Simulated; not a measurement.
Start of a relaxation of zinc blende ZnTe, (001) cell, strained to ZnSe +1.0% (held in plane at the lattice of ZnSe strained by +1 %):

```xyz
4
Lattice="4.0945 0.0000 0.0000 0.0000 4.0945 0.0000 0.0000 0.0000 6.4390" Properties=species:S:1:pos:R:3 pbc="T T T"
Zn     0.0000     0.0000     0.0000
Te     2.0473     0.0000     1.6098
Zn     2.0473     2.0473     3.2195
Te     0.0000     2.0473     4.8293
```

These are PBE (plane waves to 420 eV, PAW) values and carry that method's errors. Scalar-relativistic, without spin–orbit coupling. Its k-point mesh 8×8×5, Fermi–Dirac width 0.01 eV.

Held fixed: cell quantities a, b, angles; free forces relaxed under 0.01 eV/Å.

Q: What does it relax into, and how much energy is released?

A: The energy falls by 0.015 eV, and the end has space group I-4m2, which the start had and the run cannot lower.

```xyz
4
Lattice="4.0945 0.0000 0.0000 0.0000 4.0945 0.0000 0.0000 0.0000 6.5811" Properties=species:S:1:pos:R:3 pbc="T T T"
Zn     0.0000     0.0000     0.0000
Te     2.0473     0.0000     1.6453
Zn     2.0473     2.0473     3.2905
Te     0.0000     2.0473     4.9358
```
